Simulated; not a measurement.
Consider this model of liquid or glassy (it is in mid-quench) silicon carbide (Si40C24). The frame is taken from the quench, at a set temperature of 1575 K (mean kinetic temperature of the ramp that ends there 1720 K), run with the CHGNet potential and a short-range wall. The volume is set by the preparation, not predicted. It is a model cell: composition and starting density were chosen by hand, and all elements were melted together. Levels lie close to the Fermi energy in this frame, and no moments were tried. The stretch lasted under a few ps.

```
CELL_PARAMETERS angstrom
      9.50472     0.00000     0.00000
      0.00000     9.50472     0.00000
      0.00000     0.00000     9.50472
ATOMIC_POSITIONS crystal
  Si 0.12663 0.93937 0.99717
  Si 0.36932 0.26607 0.02593
  Si 0.12783 0.90455 0.31992
  Si 0.57531 0.88192 0.42013
  Si 0.30575 0.42741 0.43722
  Si 0.92842 0.62384 0.72512
  Si 0.56744 0.46289 0.46835
  Si 0.41739 0.46485 0.14579
  Si 0.24464 0.73093 0.63742
  Si 0.13137 0.60329 0.89748
  Si 0.79173 0.49960 0.42179
  Si 0.13475 0.38774 0.62295
  Si 0.41435 0.95224 0.14925
  Si 0.34026 0.22419 0.77996
  Si 0.69509 0.76754 0.99586
  Si 0.62324 0.04985 0.66502
  Si 0.68897 0.81302 0.62619
  Si 0.55816 0.43966 0.89818
  Si 0.93940 0.18533 0.13775
  Si 0.78580 0.44611 0.77618
  Si 0.32221 0.93257 0.76346
  Si 0.76770 0.23243 0.61761
  Si 0.06054 0.85488 0.52844
  Si 0.34632 0.10583 0.53316
  Si 0.16885 0.46093 0.16185
  Si 0.20835 0.16730 0.26062
  Si 0.24615 0.66595 0.27540
  Si 0.83093 0.95913 0.80415
  Si 0.02718 0.11174 0.59775
  Si 0.75914 0.86416 0.26668
  Si 0.88306 0.98484 0.42002
  Si 0.97938 0.33767 0.41512
  Si 0.77642 0.41852 0.05922
  Si 0.35779 0.72590 0.98227
  Si 0.50891 0.18870 0.28494
  Si 0.93239 0.67986 0.39087
  Si 0.67192 0.18324 0.96054
  Si 0.41688 0.69570 0.44251
  Si 0.56611 0.66834 0.80101
  Si 0.67359 0.98794 0.08372
  C  0.32618 0.90466 0.97939
  C  0.03924 0.26453 0.73618
  C  0.15642 0.01512 0.82182
  C  0.15316 0.25759 0.95252
  C  0.56566 0.09788 0.45528
  C  0.07557 0.04550 0.15331
  C  0.89667 0.29478 0.80416
  C  0.86974 0.74372 0.57129
  C  0.88709 0.79139 0.95953
  C  0.01542 0.95220 0.71450
  C  0.67988 0.41132 0.59653
  C  0.15748 0.33573 0.31415
  C  0.42987 0.07112 0.69302
  C  0.48577 0.37504 0.32984
  C  0.16632 0.04927 0.46299
  C  0.30372 0.30491 0.58120
  C  0.49702 0.24819 0.89209
  C  0.95963 0.68457 0.91165
  C  0.37243 0.13571 0.17866
  C  0.13531 0.40569 0.95396
  C  0.15599 0.18787 0.81641
  C  0.12522 0.58997 0.69934
  C  0.89265 0.18360 0.46992
  C  0.82354 0.15952 0.81257
```

Method: PBE, scalar-relativistic without spin-orbit coupling (plane waves to 420 eV, PAW). Sampling: one k-point at (1/4, 1/4, 1/4); Fermi-Dirac width 0.1 eV; no spin polarisation. One k-point is coarse where levels lie close to the Fermi energy, as here: forces can move by some tenths of an eV/Å on a denser mesh.

Problem. What static pressure (without the ions' kinetic part) does the frame have on this sampling and cutoff?

Solution. 6.42 GPa

Problem. List the forces that the calculation returns.

Solution. 
| atom | Fx | Fy | Fz |
|---|---|---|---|
| Si1 | 0.35 | -0.16 | 0.63 |
| Si2 | -2.27 | -0.75 | 3.12 |
| Si3 | 0.80 | 1.06 | -3.27 |
| Si4 | -0.91 | 1.96 | -0.31 |
| Si5 | 0.46 | -0.11 | -2.47 |
| Si6 | 1.12 | 1.27 | -1.59 |
| Si7 | -2.14 | 3.12 | -1.33 |
| Si8 | 1.44 | 1.52 | 1.09 |
| Si9 | 0.92 | -0.13 | -1.24 |
| Si10 | 1.62 | -1.69 | 0.11 |
| Si11 | 0.74 | -1.37 | -0.59 |
| Si12 | -1.82 | 2.56 | 0.17 |
| Si13 | 0.94 | -1.34 | -0.53 |
| Si14 | 2.39 | 0.64 | -4.54 |
| Si15 | 0.23 | -0.78 | 0.20 |
| Si16 | -1.58 | 0.49 | -2.12 |
| Si17 | 0.53 | -0.91 | 0.11 |
| Si18 | 0.86 | 0.57 | 1.54 |
| Si19 | -0.57 | 0.00 | -0.52 |
| Si20 | -1.58 | 1.02 | -0.10 |
| Si21 | -0.25 | -1.66 | 2.57 |
| Si22 | -0.57 | 0.19 | -1.38 |
| Si23 | -1.08 | -0.16 | 5.11 |
| Si24 | 0.23 | 1.81 | -3.14 |
| Si25 | -0.45 | 0.09 | -0.51 |
| Si26 | -2.40 | -2.67 | 0.56 |
| Si27 | -0.01 | 0.54 | -1.00 |
| Si28 | 2.36 | -0.15 | 0.96 |
| Si29 | 0.28 | 0.66 | -0.06 |
| Si30 | 0.20 | -1.95 | -0.50 |
| Si31 | -0.87 | 2.04 | 0.06 |
| Si32 | 1.54 | 2.23 | -0.92 |
| Si33 | -0.59 | -0.63 | -0.24 |
| Si34 | -0.12 | -3.93 | 0.01 |
| Si35 | 3.35 | 1.25 | 3.18 |
| Si36 | -0.27 | 1.03 | -1.16 |
| Si37 | 1.49 | 1.47 | -0.54 |
| Si38 | -0.31 | -1.20 | 1.20 |
| Si39 | -0.88 | 0.59 | 0.34 |
| Si40 | -1.55 | 0.26 | 0.60 |
| C41 | 0.12 | 1.62 | 0.05 |
| C42 | 0.90 | -0.79 | -0.76 |
| C43 | -4.63 | 1.19 | -2.74 |
| C44 | 2.52 | 2.09 | 1.69 |
| C45 | -2.45 | -1.81 | -1.33 |
| C46 | 0.64 | -0.58 | 1.59 |
| C47 | 1.97 | -2.71 | -2.13 |
| C48 | -0.04 | -0.89 | 0.65 |
| C49 | -1.04 | 2.51 | 0.67 |
| C50 | 1.31 | 1.29 | -0.18 |
| C51 | 3.45 | -1.68 | 2.66 |
| C52 | -1.29 | 1.35 | -0.06 |
| C53 | 0.03 | -2.21 | 2.28 |
| C54 | -2.03 | -0.22 | -2.34 |
| C55 | 2.68 | 0.56 | -0.70 |
| C56 | 0.86 | -1.39 | 2.55 |
| C57 | 0.26 | 1.30 | -0.64 |
| C58 | 1.25 | -1.56 | -1.22 |
| C59 | -0.77 | 0.17 | -1.39 |
| C60 | -0.12 | 1.23 | 2.62 |
| C61 | -2.21 | -1.65 | 1.45 |
| C62 | 0.27 | -1.81 | -0.16 |
| C63 | -1.21 | -3.16 | 1.74 |
| C64 | -2.12 | 0.35 | 2.19 |
(forces in eV/Å)
